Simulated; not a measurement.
An input (r2SCAN (plane waves to 500 eV, PAW, scalar-relativistic without spin-orbit coupling), earlier PAW set):

Input:
```yaml
crystal:
  lattice:
    - [0, 2.8382572153, 2.8382572153]
    - [2.8382572153, 0, 2.8382572153]
    - [2.8382572153, 2.8382572153, 0]
  atoms:
    - { symbol: As, position: [0.75, 0.75, 0.75] }
    - { symbol: Al, position: [0, 0, 0] }
basis: { ecutwfc: 500, ecutrho_ratio: 4, xc_grid: 4, fft_grid_basis: typed }
kpoints: { mp_grid: { grid: [10, 10, 10] } }
hamiltonian:
  xc: r2scan
  dispersion: none
  pseudopotentials: { paw: { folder: ./paw }, kind: paw }
scf: { occupations: { method: fermi_dirac, width: 0.05 }, convergence: { dr2_threshold: 0.0000000002 } }
output: { forces: true, stress: true }
```

### Question
Which symmetry and how many k-points will the program report, and about how many plane waves at Γ?

### Answer
Space group F-43m (ITA 216) with 24 operations, k-points 47 of 1000, and 1211 plane waves at Γ.

Stability against distortions was not tested. The cell is AlAs in the zinc blende structure (space group F-43m, No. 216).
